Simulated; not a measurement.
zinc blende BeTe, (001) cell, strained to Ge (held in plane at the lattice of Ge): strain +1.82 and +1.82 % in plane, -1.37 % along the normal after relaxing.

```yaml
crystal:
  lattice:
    - [4.07765, 0.00000, 0.00000]
    - [0.00000, 4.07765, 0.00000]
    - [0.00000, 0.00000, 5.58624]
  atoms:
    - { symbol: Be, position: [0.00000, 0.00000, 0.00000] }
    - { symbol: Te, position: [0.50000, 0.00000, 0.25000] }
    - { symbol: Be, position: [0.50000, 0.50000, 0.50000] }
    - { symbol: Te, position: [0.00000, 0.50000, 0.75000] }
```

Methods: PBE (plane waves to 420 eV, PAW); r2SCAN (plane waves to 500 eV, PAW); PBE with spin-orbit coupling (plane waves to 420 eV, PAW); HSE06 (plane waves to 420 eV, PAW). Geometries and values that name no level are of the first. Values not marked SOC have no spin–orbit coupling. Its k-point mesh 8×8×6, Fermi–Dirac width 0.01 eV. HSE06 ran on meshes of its own (5×5×4); its edges and gaps are taken over the mesh and over extra points off it, mostly where PBE has its edges.

All levels ran on one geometry.

```csv
level,mesh,gap (eV),valence edge over the mean potential (eV),conduction edge (eV)
PBE,8×8×6,1.84,0.88,2.73
r2SCAN,8×8×6,2.19,0.72,2.91
HSE06,5×5×4,(withheld),(withheld),(withheld)
PBE+SOC,8×8×6,1.60,1.13,2.73
```

### Question
What belongs in the gaps?

### Answer

- HSE06, gap (eV): 2.51
- HSE06, valence edge over the mean potential (eV): 0.44
- HSE06, conduction edge (eV): 2.95
